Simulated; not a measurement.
A run: Al2CdS4 with a change (pressure 2.1 GPa); PBEsol, PAW, 420 eV (scalar-relativistic without spin-orbit coupling).

Input:

Input:
```yaml
crystal:
  lattice:
    - [-2.7405253278, 2.7405253278, 5.0434572026]
    - [2.7405253278, -2.7405253278, 5.0434572026]
    - [2.7405253278, 2.7405253278, -5.0434572026]
  atoms:
    - { symbol: Al, position: [0.5, 0.5, 0] }
    - { symbol: Al, position: [0.25, 0.75, 0.5] }
    - { symbol: Cd, position: [0, 0, 0] }
    - { symbol: S, position: [0.408097082, 0.8681569435, 1.0015235702] }
    - { symbol: S, position: [0.8666333732, 0.4065735117, -0.0015235702] }
    - { symbol: S, position: [0.1318430565, 0.1333666268, 0.5399401385] }
    - { symbol: S, position: [0.5934264883, 0.591902918, 0.4600598615] }
basis: { ecutwfc: 420, ecutrho_ratio: 4, xc_grid: 2, fft_grid_basis: typed }
kpoints: { mp_grid: { grid: [9, 9, 9] } }
hamiltonian:
  xc: pbesol
  dispersion: none
  pseudopotentials: { kind: paw }
scf: { occupations: { method: fermi_dirac, width: 0.05 } }
relax: { f_tol: 0.01, max_steps: 60, cell: { stress_tol: 0.02, p_target: 2.1 } }
output: { forces: true, stress: true }
checkpoint: { write: state.ck, write_every: 1000 }
```

Output (explanatory and most iteration lines left out):

```
Relaxation: its limit of steps is 60 (relax.max_steps)
Pseudopotential: Al, paw, valence charge 3
Pseudopotential: Cd, paw, valence charge 20
Pseudopotential: S, paw, valence charge 6
Crystal: 7 atoms, lattice volume = 151.515 Å³
Basis set: ecut = 420 eV, 2969 PW (Γ), exchange–correlation on 90×90×90 points (8 copies of the dense FFT grid, shifted against one another)
Bands: 32, of which v1, the nominal top of the filled ones, is band 25 counted from 1 (24 counted from 0)
Symmetry: 4 space group operations
Space group: I-4 (ITA 82), of the structure as read, at distance tolerance 5.3e-5 Å
k-points: 105 of 729 (time reversal used)
Functional: x = pbesol(κ = 0.804, μ = 0.12345679012345678), c = pbesol(β = 0.046)
SCF iter   1: F=—  HF=-12779.500329 eV  |F-HF|=—  |Δ(HF+E_count)|=         —  Δρ=4.12e-3  dr2=3.78e-2  ethr=1.77e-3  ⟨swp⟩=7.6  Hψ=16239  notcnv=0
SCF iter   2: F=—  HF=-12779.491705 eV  |F-HF|=—  |Δ(HF+E_count)|=   8.62e-3  Δρ=1.68e-3  dr2=6.72e-3  ethr=7.56e-5  ⟨swp⟩=2.0  Hψ=6402  notcnv=0  defer=1
SCF 1 converged in 7 iterations: F = -12779.490619 eV  dr2 = 1.20e-8
relax step   1: F+E_penalty+E_count = -12779.49061926 eV  Δ(F+E_penalty+E_count) = +0.000e0 eV  max|allowed force component| = 3.967e-4 eV/Å  Δτ_max = 0.0000 Å  P = +0.898 GPa  Ω = 151.515 Å³  (7 SCF iters, dr2 threshold 1.00e-7 eV, accepted)
[... steps on the carried basis left out ...]
relax step   7: F+E_penalty+E_count = -12779.45491261 eV  Δ(F+E_penalty+E_count) = +4.203e-6 eV  max|allowed force component| = 9.263e-4 eV/Å  Δτ_max = 0.0000 Å  P = +2.103 GPa  Ω = 147.661 Å³  stress off target by 8.62e-3 GPa  SCF on the basis re-selected at this cell (its energy is not comparable with the rows above)  (4 SCF iters)
SCF converged after 4 iterations
Free energy (F): -12779.454913 eV
Internal energy: -12779.454913 eV  (E = F + TS)
E sigma→0 (E₀):  -12779.454913 eV
Fermi energy:    6.700135 eV
--- Forces (eV/Å), atoms counted from 1 ---
  atom   1  Al    -0.00000000     0.00000000     0.00000000
  atom   2  Al     0.00000000     0.00000000     0.00000000
  atom   3  Cd     0.00000000     0.00000000     0.00000000
  atom   4  S      0.00092625    -0.00042248     0.00051430
  atom   5  S     -0.00092625     0.00042248     0.00051430
  atom   6  S     -0.00042248    -0.00092625    -0.00051430
  atom   7  S      0.00042248     0.00092625    -0.00051430
--- Stress (GPa, compression-positive) ---
        2.099557      -0.000006      -0.000000
        0.000006       2.099557      -0.000000
       -0.000000      -0.000000       2.108616
  P = ⅓ Tr σ = 2.1026 GPa (21.026 kbar)
--- Relaxed structure (5 steps of the walk, 5 accepted, 2 SCFs on fresh bases) ---
  cell:  # Å, volume = 147.6613 Å³
    - [-2.715404341493457, 2.715404341493457, 5.006538374044116]
    - [2.715404341493457, -2.715404341493457, 5.006538374044116]
    - [2.715404341493457, 2.715404341493457, -5.006538374044116]
  atoms:
    - { symbol: Al, position: [0.5, 0.5, -1.4129227621934125e-21] }
    - { symbol: Al, position: [0.25000000000000006, 0.75, 0.5] }
    - { symbol: Cd, position: [9.458269789283765e-21, 1.369703807586785e-20, -1.412922762194971e-21] }
    - { symbol: S, position: [0.4127765845365254, 0.8731596086820997, 1.0081211193330226] }
    - { symbol: S, position: [0.865038489349077, 0.4046554652035029, -0.008121119333022508] }
    - { symbol: S, position: [0.1268403913179004, 0.13496151065092285, 0.5396169758544258] }
    - { symbol: S, position: [0.5953445347964971, 0.5872234154634746, 0.4603830241455742] }
```

Load acts through the strain it causes; cell and atoms are relaxed under it. No phonon test of stability was made. The cell was made from Al2CdS4 (space group I-4, No. 82) by this change: pressure 2.1 GPa.
